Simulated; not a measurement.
Start of a relaxation of (MgO)4/(ZnO)4 wurtzite (10-10) superlattice on GaN (MgO held in this type, which need not be the stable form):

```yaml
crystal:
  lattice:
    - [3.21813, 0.00000, 0.00000]
    - [0.00000, 5.24372, 0.00000]
    - [0.00000, 0.00000, 23.00196]
  atoms:
    - { symbol: Mg, position: [0.00000, 0.00000, 0.00000] }
    - { symbol: O, position: [0.00000, 0.37600, 0.00000] }
    - { symbol: Mg, position: [0.50000, 0.50000, 0.04157] }
    - { symbol: O, position: [0.50000, 0.87600, 0.04157] }
    - { symbol: Mg, position: [0.50000, 0.00000, 0.12471] }
    - { symbol: O, position: [0.50000, 0.37600, 0.12471] }
    - { symbol: Mg, position: [0.00000, 0.50000, 0.16628] }
    - { symbol: O, position: [0.00000, 0.87600, 0.16628] }
    - { symbol: Mg, position: [0.00000, 0.00000, 0.24942] }
    - { symbol: O, position: [0.00000, 0.37600, 0.24942] }
    - { symbol: Mg, position: [0.50000, 0.50000, 0.29099] }
    - { symbol: O, position: [0.50000, 0.87600, 0.29099] }
    - { symbol: Mg, position: [0.50000, 0.00000, 0.37413] }
    - { symbol: O, position: [0.50000, 0.37600, 0.37413] }
    - { symbol: Mg, position: [0.00000, 0.50000, 0.41571] }
    - { symbol: O, position: [0.00000, 0.87600, 0.41571] }
    - { symbol: Zn, position: [0.00000, 0.00000, 0.49904] }
    - { symbol: O, position: [0.00000, 0.37600, 0.49904] }
    - { symbol: Zn, position: [0.50000, 0.50000, 0.54080] }
    - { symbol: O, position: [0.50000, 0.87600, 0.54080] }
    - { symbol: Zn, position: [0.50000, 0.00000, 0.62433] }
    - { symbol: O, position: [0.50000, 0.37600, 0.62433] }
    - { symbol: Zn, position: [0.00000, 0.50000, 0.66609] }
    - { symbol: O, position: [0.00000, 0.87600, 0.66609] }
    - { symbol: Zn, position: [0.00000, 0.00000, 0.74962] }
    - { symbol: O, position: [0.00000, 0.37600, 0.74962] }
    - { symbol: Zn, position: [0.50000, 0.50000, 0.79138] }
    - { symbol: O, position: [0.50000, 0.87600, 0.79138] }
    - { symbol: Zn, position: [0.50000, 0.00000, 0.87490] }
    - { symbol: O, position: [0.50000, 0.37600, 0.87490] }
    - { symbol: Zn, position: [0.00000, 0.50000, 0.91667] }
    - { symbol: O, position: [0.00000, 0.87600, 0.91667] }
```

Calculation: PBE (plane waves to 420 eV, PAW). Spin–orbit coupling is left out. Its k-point mesh 7×5×1, Fermi–Dirac width 0.01 eV.

Held fixed: cell quantities a, b, angles; free forces relaxed under 0.02 eV/Å.

Question: What does it relax into, and how much energy is released?

Answer: The energy falls by 0.103 eV, and the end has space group Pmc2_1, which the start had and the run cannot lower.

```yaml
crystal:
  lattice:
    - [3.21813, 0.00000, 0.00000]
    - [0.00000, 5.24372, 0.00000]
    - [0.00000, 0.00000, 23.03021]
  atoms:
    - { symbol: Mg, position: [0.00000, 0.99880, 0.99919] }
    - { symbol: O, position: [0.00000, 0.37936, 0.00000] }
    - { symbol: Mg, position: [0.50000, 0.50135, 0.04150] }
    - { symbol: O, position: [0.50000, 0.88265, 0.04196] }
    - { symbol: Mg, position: [0.50000, 0.00100, 0.12413] }
    - { symbol: O, position: [0.50000, 0.38376, 0.12374] }
    - { symbol: Mg, position: [0.00000, 0.50094, 0.16657] }
    - { symbol: O, position: [0.00000, 0.88379, 0.16692] }
    - { symbol: Mg, position: [0.00000, 0.00094, 0.24914] }
    - { symbol: O, position: [0.00000, 0.38379, 0.24879] }
    - { symbol: Mg, position: [0.50000, 0.50100, 0.29158] }
    - { symbol: O, position: [0.50000, 0.88376, 0.29197] }
    - { symbol: Mg, position: [0.50000, 0.00135, 0.37421] }
    - { symbol: O, position: [0.50000, 0.38265, 0.37375] }
    - { symbol: Mg, position: [0.00000, 0.49880, 0.41652] }
    - { symbol: O, position: [0.00000, 0.87936, 0.41571] }
    - { symbol: Zn, position: [0.00000, 0.99523, 0.49823] }
    - { symbol: O, position: [0.00000, 0.37746, 0.49803] }
    - { symbol: Zn, position: [0.50000, 0.49278, 0.54178] }
    - { symbol: O, position: [0.50000, 0.87527, 0.54149] }
    - { symbol: Zn, position: [0.50000, 0.99325, 0.62366] }
    - { symbol: O, position: [0.50000, 0.37445, 0.62373] }
    - { symbol: Zn, position: [0.00000, 0.49342, 0.66680] }
    - { symbol: O, position: [0.00000, 0.87450, 0.66682] }
    - { symbol: Zn, position: [0.00000, 0.99342, 0.74891] }
    - { symbol: O, position: [0.00000, 0.37450, 0.74888] }
    - { symbol: Zn, position: [0.50000, 0.49325, 0.79205] }
    - { symbol: O, position: [0.50000, 0.87445, 0.79197] }
    - { symbol: Zn, position: [0.50000, 0.99278, 0.87392] }
    - { symbol: O, position: [0.50000, 0.37527, 0.87422] }
    - { symbol: Zn, position: [0.00000, 0.49523, 0.91748] }
    - { symbol: O, position: [0.00000, 0.87746, 0.91768] }
```
